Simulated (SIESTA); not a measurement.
```
BaSrMg6
1.0
    5.38590     0.00000     0.00000
    0.00000     3.63718     6.41578
    0.00000    -3.63718     6.41578
Ba Sr Mg
1 1 6
Direct
  0.50000   0.66810   0.66810
  0.50000   0.16814   0.16814
  0.50000   0.67213   0.16751
  0.50000   0.16751   0.67213
  0.00000   0.81384   0.30254
  0.00000   0.30254   0.81384
  0.00000   0.35321   0.35321
  0.00000   0.85452   0.85452
```

Level of theory: SIESTA with LDA PW92, numerical atomic orbitals DZP, PseudoDojo LDA standard norm-conserving potentials (rewritten from UPF to PSML).

The set-up and first iterations of a SIESTA log for BaSrMg6 (Amm2, 8 atoms in the cell):

```
reinit: Reading from file input.fdf

reinit: System Name: BaSrMg6
reinit: System Label: basrmg6

coor:   Atomic-coordinates input format  =     Fractional

siesta: Atomic coordinates (Bohr) and species
siesta:      5.08894   0.00000  16.20017  1        1
siesta:      5.08894   0.00000   4.07708  2        2
siesta:      5.08894   3.46839  10.17984  3        3
siesta:      5.08894  -3.46839  10.17984  3        4
siesta:      0.00000   3.51431  13.53506  3        5
siesta:      0.00000  -3.51431  13.53506  3        6
siesta:      0.00000   0.00000   8.56468  3        7
siesta:      0.00000   0.00000  20.72050  3        8

siesta: System type = bulk

initatomlists: Number of atoms, orbitals, and projectors:      8    72    84

siesta: ******************** Simulation parameters ****************************
redata: Spin configuration                          = none
redata: Time-Reversal Symmetry                      = T
   [... lines left out ...]
diag: Parallel block-size                           = 64
diag: Parallel distribution                         =     1 x     1
diag: Used triangular part                          = Lower
diag: Absolute tolerance                            =  0.100E-15
diag: Orthogonalization factor                      =  0.100E-05
diag: Memory factor                                 =  1.0000

superc: Internal auxiliary supercell:     5 x     3 x     3  =      45
superc: Number of atoms, orbitals, and projectors:    360   3240   3780

                        Begin CG opt. move =      0

superc: Internal auxiliary supercell:     5 x     3 x     3  =      45
superc: Number of atoms, orbitals, and projectors:    360   3240   3780

outcell: Unit cell vectors (Ang):
        5.385900    0.000000    0.000000
        0.000000    3.637180    6.415775
        0.000000   -3.637180    6.415775

outcell: Cell vector modules (Ang)   :    5.385900    7.375042    7.375042
outcell: Cell angles (23,13,12) (deg):     59.0988     90.0000     90.0000
outcell: Cell volume (Ang**3)        :    251.3635
new_DM -- step:     1
Initializing Density Matrix...

Attempting to read DM from file... Failed...
DM filled with atomic data:

InitMesh: MESH = 72 x 80 x 80 = 460800
InitMesh: Mesh cutoff (required, used) =   350.000   429.718 Ry

stepf: Methfessel-Paxton step function
       Using Hermite-Gauss polynomials of order  0
        iscf     Eharris(eV)        E_KS(eV)     FreeEng(eV)     dDmax    Ef(eV) dHmax(eV)
   scf:    1   -11345.422234   -11363.257599   -11363.265680  1.575449 -2.965636  3.601532
   scf:    2   -11363.699737   -11363.492330   -11363.501000  0.076926 -2.981037  2.868843
   scf:    3   -11363.829269   -11363.695127   -11363.701549  0.119886 -3.030702  0.727619
   scf:    4   -11363.718169   -11363.711597   -11363.718048  0.033643 -3.047220  0.160884
   scf:    5   -11363.713015   -11363.712452   -11363.719281  0.004766 -3.049209  0.054852
```

Q: How does the run end?

A: The relaxation ended unconverged: it used up its limit of 40 steps with the largest force component at 0.02004 eV/Å, just above the tolerance of 0.02 eV/Å. It gives no final result for the task that was set. The log goes on:

```
   [... 4 lines left out ...]
   scf:   10   -11363.712605   -11363.712599   -11363.719682  0.000166 -3.051884  0.000269
   scf:   11   -11363.712599   -11363.712599   -11363.719682  0.000032 -3.051908  0.000186
   scf:   12   -11363.712597   -11363.712598   -11363.719682  0.000019 -3.051927  0.000059
   scf:   13   -11363.712598   -11363.712598   -11363.719682  0.000002 -3.051930  0.000028
SCF Convergence by DM+H criterion
max |DM_out - DM_in|         :     0.0000023960
max |H_out - H_in|      (eV) :     0.0000276412
SCF cycle converged after 13 iterations

Using DM_out to compute the final energy and forces

siesta: E_KS(eV) =           -11363.7126

siesta: E_KS - E_eggbox =    -11363.7126

siesta: Atomic forces (eV/Ang):
     1    0.000000    0.000000    0.153392
     2    0.000000   -0.000000    0.112505
     3    0.000000    0.033406   -0.016369
     4    0.000000   -0.033406   -0.016369
     5    0.000000   -0.013339   -0.316171
     6    0.000000    0.013339   -0.316171
     7    0.000000    0.000000    0.219667
     8    0.000000   -0.000000    0.181177
   Tot    0.000000   -0.000000    0.001662
   Max    0.316171
   Res    0.115527    sqrt( Sum f_i^2 / 3N )
   Max    0.316171    constrained

Stress tensor Voigt[x,y,z,yz,xz,xy] (kbar):        3.41      -26.58       13.53        0.00        0.00       -0.00
   [... lines left out ...]
siesta: Pressure (static):          3.21053044  kBar
siesta: Pressure (total):          3.21053044  kBar
No target stress found, assuming hydrostatic MD.TargetPressure.
Target stress (kBar)
outcell: Cell volume (Ang**3)        :    268.9193
        iscf     Eharris(eV)        E_KS(eV)     FreeEng(eV)     dDmax    Ef(eV) dHmax(eV)
siesta: Pressure (static):          0.07990530  kBar
siesta: Pressure (total):          0.07990530  kBar
outcell: Cell volume (Ang**3)        :    268.9193
siesta: FreeEng =    -11364.731807
   [... lines left out ...]

siesta: Constrained stress tensor (static) (eV/Ang**3):
siesta:     0.000057   -0.000000   -0.000000
siesta:    -0.000000    0.000038   -0.000000
siesta:    -0.000000   -0.000000   -0.000244

siesta: Cell volume =        268.919303 Ang**3

siesta: Pressure (static):
siesta:                Solid            Molecule  Units
siesta:           0.00000054         -0.00000029  Ry/Bohr**3
siesta:           0.00004987         -0.00002698  eV/Ang**3
siesta:           0.07990530         -0.04322885  kBar
```

The starting cell comes from a database of computed structures (which also holds hypothetical and non-ambient phases and stackings), without a prior relaxation at this level. Values carry the incompleteness of an atom-centred basis. Two of the cell's axes grew by 11 % each, while the third shrank from 5.39 to 4.69 Å.

The run was DFT, LDA PW92, numerical atomic orbitals DZP, PseudoDojo LDA standard norm-conserving potentials (rewritten from UPF to PSML). Main settings of its input:

- XC.functional: LDA
- XC.authors: PW92
- potentials: PseudoDojo LDA standard
- PAO.BasisSize: DZP
- PAO.EnergyShift: 0.01 Ry
- MeshCutoff: 350 Ry
- kgrid.MonkhorstPack: 3 3 3
- OccupationFunction: MP
- OccupationMPOrder: 0
- ElectronicTemperature: 50 meV
- MaxSCFIterations: 150
- SCF.Mixer.Method: Pulay
